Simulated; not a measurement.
Consider MgTe in the wurtzite structure (space group P6_3mc, No. 186).

```
MgTe
1.0
    4.56094     0.00000     0.00000
   -2.28047     3.94989     0.00000
    0.00000     0.00000     7.41296
Mg Te
2 2
Direct
  0.66667   0.33333   0.00098
  0.33333   0.66667   0.50098
  0.66667   0.33333   0.62422
  0.33333   0.66667   0.12422
```

Cartesian axes are those of the cell as printed.

The values are results of Kohn–Sham DFT with the PBEsol functional, run with PAW and 420 eV plane waves, without spin-orbit coupling, not measurements.

For the base:

```
Property                         Value
-----------------------------  -------
Shortest interatomic distance  2.787 Å
Band gap                       2.39 eV
```

Now apply this change: uniaxial stress, 3 GPa tension along x, with the cell and atoms free to relax against it.

Q: What happens to the shortest interatomic distance and band gap?

A: The shortest interatomic distance goes up by 0.1424 Å (2.787 Å → 2.930 Å); the band gap drops by 2.19 eV, from 2.39 eV to 0.20 eV.

Spin-orbit coupling, missing from the scalar runs, can matter with Te. Load acts through the strain it causes; cell and atoms are relaxed under it. Stability under load was not tested beyond the relaxation. Under uniaxial stress, 3 GPa tension along x atoms moved by over 0.3 Å, so the response is not a plain elastic one. Under uniaxial stress, 3 GPa tension along x the wurtzite crystal turned into another structure, a tetragonally strained rocksalt (I4/mmm) in which each atom has six neighbours instead of four. The longer bonds and the small gap belong to that denser structure, not to stretched wurtzite. A zero or small gap of MgTe under uniaxial stress, 3 GPa tension along x can be the functional's error rather than a property of the material.
